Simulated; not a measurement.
Cell and atoms of molten Si12Sb12S36: The frame is taken from the liquid, at a set temperature of 1300 K (mean kinetic temperature of the stretch 1360 K), run with the CHGNet potential and a short-range wall. The volume is set by the preparation, not predicted. It is a model cell: composition and starting density were chosen by hand, and all elements were melted together. Levels lie close to the Fermi energy in this frame, and no moments were tried. The stretch lasted under a few ps.

```xyz
60
Lattice="11.8731 0.0000 0.0000 0.0000 11.8731 0.0000 0.0000 0.0000 11.8731" Properties=species:S:1:pos:R:3 pbc="T T T"
Si     4.6631    10.1501     2.5979
Si    10.0163     5.3469     6.1399
Si    11.8067     4.4494     9.2199
Si     2.9511     9.7077     6.0649
Si     2.7301     3.3715     2.4270
Si     6.3121     5.2482     6.7648
Si     8.1030     7.3510     5.6905
Si     9.3305    11.5708     7.4108
Si     9.2971    11.4694     2.1317
Si     5.2077     8.2274     0.1775
Si    11.6215     9.9804     0.7854
Si     4.2338     7.6459     9.3648
Sb     5.5812     2.0954     8.8763
Sb     8.8891     2.5752     8.0518
Sb     9.6373     7.9476     0.3959
Sb    10.7009    10.5894     4.8579
Sb     1.9055     1.5091     4.8566
Sb     1.8538     7.6626     7.4604
Sb     6.2698     0.0198     5.2853
Sb     7.5481     3.5396     4.2336
Sb     5.3490     4.7626     0.7686
Sb     0.4574     5.0428     0.1091
Sb     0.9760     0.6596     9.2106
Sb     6.2975     2.0309     1.4145
S      2.0223     8.3021     4.8249
S      9.7347     3.6170     4.7358
S      7.9737     0.0606     8.9366
S      0.9797     9.7800    10.7955
S      8.3410     6.0699     7.4337
S      6.1993     8.9270     2.0733
S      4.0531     5.1832     2.5190
S      5.8992     3.1034     6.2673
S      9.1962     1.6699     2.0879
S      1.4057     3.6909     4.1847
S      0.0829     8.3189     1.9246
S      4.1331     1.8758     3.1312
S      3.7243     7.0022    11.4373
S      4.6542     1.9466    11.3347
S      2.3216     1.9613     7.3305
S      7.2818     6.8089     1.3732
S     11.1515    10.8857     7.5007
S      3.9362    10.3033     0.6191
S      6.0105     6.7735     5.3258
S      6.2275     7.9089    10.0609
S      3.8538     9.4678     7.8936
S     10.2807     5.7669    10.4575
S      9.4971    10.5037    11.5787
S      9.6492     6.6298     4.5035
S      7.2435     3.5968     9.6365
S      6.5692    11.5123     3.0814
S      8.5271     9.4415     5.8302
S     10.9195     2.5772     9.5770
S     11.6372    11.6196     2.1995
S      9.0792     0.4774     5.4271
S      1.3530     2.7123     1.1522
S      1.9122     4.6548    10.0568
S     11.7640     4.6513     7.1954
S      3.7084    11.0463     4.3219
S      0.4629     7.7701     9.7630
S      4.7560     5.3388     8.1731
```

Computed with PBE-D3(BJ), scalar-relativistic without spin-orbit coupling (plane waves to 420 eV, PAW). Sampling: one k-point at (1/4, 1/4, 1/4); Fermi-Dirac width 0.1 eV; no spin polarisation. One k-point is coarse where levels lie close to the Fermi energy, as here: forces can move by some tenths of an eV/Å on a denser mesh.

Question: What static pressure (without the ions' kinetic part) does the frame have on this sampling and cutoff?

Answer: 0.85 GPa

Question: Which atoms bear the largest forces, and how large is the r.m.s. force component?

Answer: Sb21 (4.11 eV/Å along [0.70, -0.10, -0.70]), S31 (3.53 eV/Å along [-0.72, 0.12, 0.68]), S26 (3.16 eV/Å along [0.82, -0.16, 0.54]), S41 (3.15 eV/Å along [0.92, -0.28, 0.28]), Si4 (3.09 eV/Å along [-0.32, 0.49, -0.81]), Sb20 (3.01 eV/Å along [-0.93, -0.03, -0.37]), Si10 (2.89 eV/Å along [0.63, 0.74, 0.22]), S37 (2.88 eV/Å along [-0.91, -0.41, 0.03]). The r.m.s. component is 1.08 eV/Å.
